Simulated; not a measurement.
An input (plane-wave PAW DFT at the PBE level (420 eV), spin-orbit coupling left out):

Input:
```yaml
crystal:
  lattice:
    - [5.8044342892, 0, 0]
    - [0, 5.8044342892, 0]
    - [0, 0, 5.7011933631]
  atoms:
    - { symbol: Cs, position: [0, 0, 0] }
    - { symbol: Pb, position: [0.5, 0.5, 0.5] }
    - { symbol: Cl, position: [0.5, 0, 0.5] }
    - { symbol: Cl, position: [0, 0.5, 0.5] }
    - { symbol: Cl, position: [0.5, 0.5, 0] }
basis: { ecutwfc: 420, ecutrho_ratio: 4, xc_grid: 2, fft_grid_basis: typed }
kpoints: { mp_grid: { grid: [6, 6, 6] } }
hamiltonian:
  xc: pbe
  dispersion: none
  pseudopotentials: { kind: paw }
scf: { occupations: { method: fermi_dirac, width: 0.05 } }
relax: { f_tol: 0.005, max_steps: 50, cell: { stress_tol: 0.01, fix: [a, b, gamma] } }
output: { forces: true, stress: true }
checkpoint: { write: state.ck, write_every: 1000 }
```

Question: Which symmetry and how many k-points will the program report, and about how many plane waves at Γ?

Answer: Space group P4/mmm (ITA 123) with 16 operations, k-points 40 of 216, and 3775 plane waves at Γ.

Question: And the final pressure?

Answer: -0.40 GPa (compression positive).

The cells carry an imposed strain or load. No phonon test of stability was made. The cell was made from CsPbCl3 in the cubic perovskite structure (space group Pm-3m, No. 221) by this change: biaxial strain +1.20 %, plane normal [001], relaxed out of plane. Many cubic perovskites are stable only at high temperature; tilts and polar distortions were not tested. This is not the structure that CsPbCl3 has at room temperature and ambient pressure.
